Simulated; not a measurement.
## A computed series for Ir: response to strain

Consider Ir in the fcc (Cu type) structure (space group Fm-3m, No. 225; a = 3.845 Å; relaxed with 0.1 eV smearing). Axes: x, y, z lie along the cube axes.

Strains are applied to the cell and any free atomic positions relax.

All numbers come from r2SCAN/PAW, no SOC.

Candidates:
(a) uniaxial strain ε_zz = +2.50 %
(b) uniaxial strain ε_zz = +3.00 %
(c) uniaxial strain ε_zz = +1.50 %
(d) uniaxial strain ε_zz = +0.50 %

Notes on the quantities. energy relative to the base: free energy F.

Q: Order them by energy relative to the base, lowest first.

A: (d) uniaxial strain ε_zz = +0.50 % (+0.7 meV/atom), (c) uniaxial strain ε_zz = +1.50 % (+6.1 meV/atom), (a) uniaxial strain ε_zz = +2.50 % (+17 meV/atom), (b) uniaxial strain ε_zz = +3.00 % (+24 meV/atom)

Stability against distortions was not tested. All final runs are without spin polarisation.
